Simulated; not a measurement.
Band offsets of ZnS less BeTe at a (111) junction, both in the zinc blende type on the lattice of BeTe, plain interfaces, from a 4/5 superlattice relaxed at PBE. Every level ran on that geometry; hybrids on coarser meshes.

Methods: PBE (plane waves to 420 eV, PAW); r2SCAN (plane waves to 500 eV, PAW); HSE06 (plane waves to 420 eV, PAW); HSE06 with spin-orbit coupling (plane waves to 420 eV, PAW). Geometries and values that name no level are of the first. Values not marked SOC have no spin–orbit coupling. Its k-point mesh 9×9×1, Fermi–Dirac width 0.01 eV. HSE06 ran on meshes of its own (6×6×2, 6×6×1); its edges and gaps are taken over the mesh and over extra points off it, mostly where PBE has its edges.

```json
[
 {"level": "PBE", "valence offset (eV)": "-0.84", "conduction offset (eV)": "–", "alignment": "–"},
 {"level": "r2SCAN", "valence offset (eV)": "-0.92", "conduction offset (eV)": "-1.20", "alignment": "type II"},
 {"level": "HSE06+SOC", "valence offset (eV)": "?", "conduction offset (eV)": "?", "alignment": "?"}
]
```

Task: What belongs in the gaps?

Result: 
- HSE06+SOC, valence offset (eV): -1.46
- HSE06+SOC, conduction offset (eV): -1.11
- HSE06+SOC, alignment: type II

Against the last row, PBE's valence offset differs by +0.62 eV (PBE less that row).
